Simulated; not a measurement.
The starting structures come from a database of crystals and need not be the phases stable at ambient conditions.

 Where the default PAW files enter, the runs use the earlier of the program's two default sets.

Input:

```
AlP
1.0
    3.86348     0.00000     0.00000
    0.00000     6.34144     0.00000
    1.93174     0.00000     3.34587
Al P
2 2
Cartesian
  1.93174   6.34100   1.11529
  3.86348   3.17028   2.23058
  1.93174   3.96384   1.11529
  3.86348   0.79312   2.23058
```

Space group of this cell: P6_3mc, wurtzite. The cell is taken as given.

These are PBEsol (plane waves, PAW) values and carry that method's errors.

The current runs along the normal of the first two printed vectors; no spin-orbit coupling. Scaled by the factor s: both lengths across the current (ions clamped). Meshes 10×6×10 and 8×6 across the current in all rows.

| s | mean pressure (GPa) | slowest mid-gap decay constant κ (1/Å) |
|---|---|---|
| 0.98 | 3.7 | ? |
| 1.00 | -0.1 | 0.173 |
| 1.02 | -3.3 | 0.162 |

Take the slope of the slowest mid-gap decay constant κ against ln s from the two given rows, extrapolate to s = 0.98, and say what the run there gives.

Slope = (0.162 − 0.173) / ln 1.02 = -0.555 1/Å. The line gives 0.173 + (-0.555) × ln 0.98 = 0.184 1/Å. The run gives 0.174 1/Å, 0.010 1/Å under the line, 91 % of the predicted step.
